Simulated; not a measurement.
What Ge → Sb does to ZrGe2

Base system: ZrGe₂ (space group Cmcm, No. 63; a = 3.795 Å, b = 14.917 Å, c = 3.764 Å).

One thing is altered: full substitution Ge → Sb, then cell and atoms are relaxed.

Computed with PBEsol, scalar-relativistic without spin-orbit coupling. Γ-centred 13×13×9 mesh, Fermi–Dirac width 0.05 eV, for the changed cell.

```tsv
quantity	base	changed	shift
volume per atom	17.76 Å³	22.68 Å³	+4.92 Å³
density	7.37 g/cm³	8.17 g/cm³	+0.80 g/cm³
space group	Cmcm (No. 63)	Cmcm (No. 63)	–
shortest interatomic distance	2.588 Å	3.009 Å	+0.421 Å
band gap	zero	zero	–
```

Final structure:

```xyz
6
Lattice="1.8588 -7.3090 0.0000 1.8588 7.3090 0.0000 0.0000 0.0000 5.0081" Properties=species:S:1:pos:R:3 pbc="T T T"
Zr     1.8588     5.8519     1.2520
Zr     1.8588    -5.8519     3.7561
Sb     1.8588     0.9231     1.2520
Sb     1.8588    -0.9231     3.7561
Sb     1.8588     3.8238     3.7561
Sb     1.8588    -3.8238     1.2520
```

Whether these cells are dynamically stable was not tested. As relaxed here, ZrSb2 is a hypothetical phase, not in the database extracts checked. All final runs are without spin polarisation. ZrSb2 changed shape or symmetry markedly on relaxing and may have left the parent's structure type.
